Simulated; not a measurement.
Base system: CsSnI$_{3}$ in the cubic perovskite structure (space group Pm-3m, No. 221; a = 6.2712 Å). Axes: x, y, z lie along the cube axes.

Structures relaxed with Kohn–Sham DFT with the PBE functional, run with PAW and 420 eV plane waves, no spin-orbit coupling, earlier PAW set.

Base:

Simulated powder pattern, Co Kα, λ = 1.79026 Å (kinematic, ideal powder, no thermal factors, no anomalous dispersion; the 10 strongest lines at most, above 2 %, up to 2θ = 90°):

| 2θ (°) | I/Imax (%) | hkl |
|---|---|---|
| 16.41 | 18 | (100) |
| 23.29 | 19 | (110) |
| 28.63 | 75 | (111) |
| 33.17 | 100 | (200) |
| 47.62 | 73 | (220) |
| 56.51 | 34 | (311) |
| 59.27 | 26 | (222) |
| 76.95 | 14 | (331) |
| 79.34 | 34 | (420) |
| 88.74 | 27 | (422) |

One thing is altered: tensile biaxial strain of 1.51 % in the plane normal to [001], as in epitaxy on a mismatched substrate; the out-of-plane cell vector and the atoms relax.

After the change:

Simulated powder pattern, Co Kα, λ = 1.79026 Å (kinematic, ideal powder, no thermal factors, no anomalous dispersion; the 10 strongest lines at most, above 2 %, up to 2θ = 90°):

```csv
2θ (°),I/Imax (%),hkl
16.17,17,(100)
23.13,16,(101)
28.35,100,(111)
32.67,90,(200)
33.22,43,(002)
46.87,33,(220)
47.28,65,(202)
55.69,31,(311)
58.65,35,(222)
87.38,24,(422)
```

The indices refer to the base's conventional cell; one index is shown for lines that coincide. The space group is now P4/mmm (No. 123).

Whether these cells are dynamically stable was not tested. Many cubic perovskites are stable only at high temperature; tilts and polar distortions were not tested.
